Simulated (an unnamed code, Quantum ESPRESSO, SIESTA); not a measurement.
# Code comparison for Ti₂Sn (P6_3/mmc, 6 atoms in the cell)

Self-consistent single point.

```
Ti2Sn
1.0
    4.73535     0.00000     0.00000
   -2.36768     4.10093     0.00000
    0.00000     0.00000     5.61886
Ti Sn
4 2
Direct
  0.66667   0.33333   0.25000
  0.33333   0.66667   0.75000
  0.00000   0.00000   0.00000
  0.00000   0.00000   0.50000
  0.66667   0.33333   0.75000
  0.33333   0.66667   0.25000
```

Shared settings, as the unnamed code writes them: kpoints.mp_grid.grid = 2 2 1; scf.occupations.method = fermi_dirac; scf.occupations.width = 0.1 eV. Potentials and cutoffs stand in the table.

```json
[
 {"code": "SIESTA", "model": "GGA PBEsol, numerical atomic orbitals DZP, PseudoDojo PBEsol standard norm-conserving potentials (rewritten from UPF to PSML)", "pressure (GPa)": "-3.44", "cutoff": "grid 350 Ry"},
 {"code": "unnamed code", "model": "PBEsol, PAW files made with PBE", "pressure (GPa)": "-2.97", "cutoff": "default"},
 {"code": "Quantum ESPRESSO", "model": "PBEsol, PseudoDojo standard norm-conserving (PBESOL) pseudopotentials", "pressure (GPa)": "-2.87", "cutoff": "85 Ry"}
]
```

On the unnamed code's run: spin polarisation is off.

The spread over the programs that give each value: pressure within 0.57 GPa.

SIESTA uses small atom-centred bases, whose incompleteness enters pressures, forces and empty levels differently from a plane-wave cutoff. The unnamed code's pressure is given at a fixed set of plane waves, as the other plane-wave codes print theirs.

On the base mesh (7 7 5) the same programs gave: the unnamed code pressure -3.14 GPa; Quantum ESPRESSO pressure -3.05 GPa; SIESTA pressure -3.72 GPa.

The starting cell comes from a database of computed structures (which also holds hypothetical and non-ambient phases and stackings), without a prior relaxation at this level.

Left out of this page: Elk (not drawn, or without a comparable value).

Keys are those of the unnamed code.
